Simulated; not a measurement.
A periodic model of molten Ca18Al24O54: The frame is taken from the liquid, at a set temperature of 2600 K (mean kinetic temperature of the stretch 2607 K), run with the CHGNet potential and a short-range wall. O atoms were pushed apart under 1.9 Å during the dynamics, to hinder bonds among them. The volume is set by the preparation, not predicted. It is a model cell: composition and starting density were chosen by hand, and all elements were melted together. The stretch lasted under a few ps.

```yaml
crystal:
  lattice:
    - [10.55182, 0.00000, 0.00000]
    - [0.00000, 10.55182, 0.00000]
    - [0.00000, 0.00000, 10.55182]
  atoms:
    - { symbol: Ca, position: [0.89838, 0.15991, 0.44584] }
    - { symbol: Ca, position: [0.55138, 0.46399, 0.06605] }
    - { symbol: Ca, position: [0.38227, 0.22660, 0.26745] }
    - { symbol: Ca, position: [0.94882, 0.45174, 0.30509] }
    - { symbol: Ca, position: [0.20040, 0.25942, 0.97342] }
    - { symbol: Ca, position: [0.85098, 0.76344, 0.57656] }
    - { symbol: Ca, position: [0.44012, 0.90584, 0.45226] }
    - { symbol: Ca, position: [0.43806, 0.36009, 0.67386] }
    - { symbol: Ca, position: [0.51206, 0.77082, 0.96092] }
    - { symbol: Ca, position: [0.27635, 0.94377, 0.88307] }
    - { symbol: Ca, position: [0.70220, 0.95057, 0.22645] }
    - { symbol: Ca, position: [0.11590, 0.92191, 0.53103] }
    - { symbol: Ca, position: [0.69434, 0.22431, 0.75593] }
    - { symbol: Ca, position: [0.14631, 0.24515, 0.52876] }
    - { symbol: Ca, position: [0.11467, 0.58262, 0.65647] }
    - { symbol: Ca, position: [0.87961, 0.24370, 0.09134] }
    - { symbol: Ca, position: [0.62872, 0.61254, 0.68459] }
    - { symbol: Ca, position: [0.01052, 0.15913, 0.77995] }
    - { symbol: Al, position: [0.69426, 0.71571, 0.36872] }
    - { symbol: Al, position: [0.97028, 0.97864, 0.03840] }
    - { symbol: Al, position: [0.98423, 0.77263, 0.88175] }
    - { symbol: Al, position: [0.29257, 0.54626, 0.14208] }
    - { symbol: Al, position: [0.08004, 0.08384, 0.24517] }
    - { symbol: Al, position: [0.66270, 0.46352, 0.42431] }
    - { symbol: Al, position: [0.19820, 0.69050, 0.38419] }
    - { symbol: Al, position: [0.15690, 0.76058, 0.11968] }
    - { symbol: Al, position: [0.63604, 0.26688, 0.27537] }
    - { symbol: Al, position: [0.42410, 0.75154, 0.20481] }
    - { symbol: Al, position: [0.61021, 0.90616, 0.65075] }
    - { symbol: Al, position: [0.37089, 0.67773, 0.66004] }
    - { symbol: Al, position: [0.77550, 0.61250, 0.14208] }
    - { symbol: Al, position: [0.73579, 0.93738, 0.90213] }
    - { symbol: Al, position: [0.30745, 0.97483, 0.16503] }
    - { symbol: Al, position: [0.61876, 0.07605, 0.49621] }
    - { symbol: Al, position: [0.83668, 0.44621, 0.61699] }
    - { symbol: Al, position: [0.96759, 0.81324, 0.28367] }
    - { symbol: Al, position: [0.54315, 0.13858, 0.98526] }
    - { symbol: Al, position: [0.07053, 0.49237, 0.04768] }
    - { symbol: Al, position: [0.35899, 0.58585, 0.88491] }
    - { symbol: Al, position: [0.76227, 0.52121, 0.90226] }
    - { symbol: Al, position: [0.35909, 0.09021, 0.68744] }
    - { symbol: Al, position: [0.40467, 0.46823, 0.39713] }
    - { symbol: O, position: [0.13177, 0.59803, 0.15757] }
    - { symbol: O, position: [0.52534, 0.54407, 0.50423] }
    - { symbol: O, position: [0.51853, 0.35092, 0.36490] }
    - { symbol: O, position: [0.81542, 0.72593, 0.25284] }
    - { symbol: O, position: [0.89738, 0.30402, 0.68927] }
    - { symbol: O, position: [0.02780, 0.72219, 0.42366] }
    - { symbol: O, position: [0.46328, 0.10987, 0.52403] }
    - { symbol: O, position: [0.32268, 0.54894, 0.70212] }
    - { symbol: O, position: [0.44037, 0.94254, 0.24093] }
    - { symbol: O, position: [0.05567, 0.88711, 0.16218] }
    - { symbol: O, position: [0.38197, 0.12481, 0.06054] }
    - { symbol: O, position: [0.83117, 0.55425, 0.74514] }
    - { symbol: O, position: [0.22955, 0.50270, 0.94813] }
    - { symbol: O, position: [0.13108, 0.82043, 0.95170] }
    - { symbol: O, position: [0.76114, 0.35767, 0.34016] }
    - { symbol: O, position: [0.84501, 0.07374, 0.90203] }
    - { symbol: O, position: [0.48999, 0.99599, 0.69530] }
    - { symbol: O, position: [0.69691, 0.34756, 0.57226] }
    - { symbol: O, position: [0.32332, 0.37106, 0.51511] }
    - { symbol: O, position: [0.23867, 0.22248, 0.74773] }
    - { symbol: O, position: [0.90854, 0.51345, 0.12319] }
    - { symbol: O, position: [0.43056, 0.63981, 0.10244] }
    - { symbol: O, position: [0.32702, 0.83228, 0.06023] }
    - { symbol: O, position: [0.25042, 0.72497, 0.53620] }
    - { symbol: O, position: [0.67784, 0.80929, 0.77995] }
    - { symbol: O, position: [0.26350, 0.77692, 0.26698] }
    - { symbol: O, position: [0.23513, 0.98421, 0.69256] }
    - { symbol: O, position: [0.51891, 0.52996, 0.85862] }
    - { symbol: O, position: [0.62488, 0.19280, 0.12051] }
    - { symbol: O, position: [0.01515, 0.21560, 0.30320] }
    - { symbol: O, position: [0.66792, 0.54812, 0.23891] }
    - { symbol: O, position: [0.02190, 0.77790, 0.71112] }
    - { symbol: O, position: [0.03154, 0.35229, 0.99322] }
    - { symbol: O, position: [0.02689, 0.08925, 0.57656] }
    - { symbol: O, position: [0.55719, 0.75350, 0.28263] }
    - { symbol: O, position: [0.71623, 0.02618, 0.62322] }
    - { symbol: O, position: [0.63938, 0.12755, 0.35461] }
    - { symbol: O, position: [0.61211, 0.99932, 0.98476] }
    - { symbol: O, position: [0.71302, 0.64302, 0.00171] }
    - { symbol: O, position: [0.32084, 0.40124, 0.12931] }
    - { symbol: O, position: [0.75322, 0.60842, 0.46809] }
    - { symbol: O, position: [0.65994, 0.85169, 0.46622] }
    - { symbol: O, position: [0.09073, 0.10121, 0.05046] }
    - { symbol: O, position: [0.86382, 0.04978, 0.15073] }
    - { symbol: O, position: [0.91276, 0.94601, 0.36506] }
    - { symbol: O, position: [0.98893, 0.61540, 0.94500] }
    - { symbol: O, position: [0.35419, 0.74688, 0.82856] }
    - { symbol: O, position: [0.24474, 0.07503, 0.28617] }
    - { symbol: O, position: [0.85370, 0.84270, 0.96743] }
    - { symbol: O, position: [0.50816, 0.75657, 0.59799] }
    - { symbol: O, position: [0.73090, 0.36357, 0.93394] }
    - { symbol: O, position: [0.00341, 0.44489, 0.52027] }
    - { symbol: O, position: [0.47981, 0.21991, 0.81880] }
    - { symbol: O, position: [0.31520, 0.55476, 0.31094] }
```

All values below come from PBE, scalar-relativistic without spin-orbit coupling (plane waves to 420 eV, PAW). Sampling: the zone centre alone; Fermi-Dirac width 0.1 eV; no spin polarisation.

What static pressure (without the ions' kinetic part) does the frame have on this sampling and cutoff?

9.15 GPa

Which atoms bear the largest forces, and how large is the r.m.s. force component?

Al30 (10.61 eV/Å along [0.22, 0.91, -0.34]), O50 (8.47 eV/Å along [-0.30, -0.87, 0.40]), O82 (7.53 eV/Å along [0.30, -0.95, 0.11]), Al42 (7.36 eV/Å along [0.33, -0.29, 0.90]), Al38 (7.06 eV/Å along [-0.48, 0.52, -0.71]), Al28 (6.68 eV/Å along [-0.21, 0.88, 0.43]), O64 (6.12 eV/Å along [-0.10, -0.80, -0.59]), Al35 (5.33 eV/Å along [0.64, -0.77, 0.04]). The r.m.s. component is 1.97 eV/Å.
